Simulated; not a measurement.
LiTaO3: pressure 15 GPa

Consider LiTaO₃ (space group R3c, No. 161; a = 5.137 Å, c = 13.801 Å (hexagonal axes)).

It is then changed as follows: cell and atoms relaxed at a pressure of 15 GPa.

The values are results of r2SCAN (PAW; 500 eV plane waves; no SOC), not measurements. Settings: 8×8×8 k-points, 0.05 eV Fermi–Dirac smearing.

The volume per atom decreases by 0.93 Å³ to 9.58 Å³ and the density grows by 0.72 g/cm³ to 8.17 g/cm³. The lattice parameter a shrinks by 0.175 Å, from 5.137 Å to 4.962 Å and the c/a ratio increases by 0.031, from 2.687 to 2.718. The shortest interatomic distance drops by 0.0181 Å (1.911 Å → 1.892 Å) and the enthalpy H = E + PV relative to the base's energy amounts to +0.94 eV/atom. The band gap increases by 0.32 eV, from 4.36 eV to 4.68 eV (an upper bound: an edge found on the path is not a true extremum; both cells).

Final structure:

```xyz
10
Lattice="2.4808 1.4323 4.4954 -2.4808 1.4323 4.4954 0.0000 -2.8646 4.4954" Properties=species:S:1:pos:R:3 pbc="T T T"
Li     0.0000     0.0000     9.4485
Li     0.0000     0.0000     2.7054
Ta     0.0000     0.0000    13.3239
Ta     0.0000     0.0000     6.5808
O     -0.7072     1.3645     7.9171
O      1.5353    -0.0698     7.9171
O     -0.8281    -1.2947     7.9171
O      0.9455     1.3625     5.6694
O      0.7072    -1.5001     5.6694
O     -1.6527     0.1376     5.6694
```

Spin-orbit coupling, missing from the scalar runs, can matter with Ta. Load acts through the strain it causes; cell and atoms are relaxed under it. No phonon test of stability was made. Competing high-pressure phases were not computed.
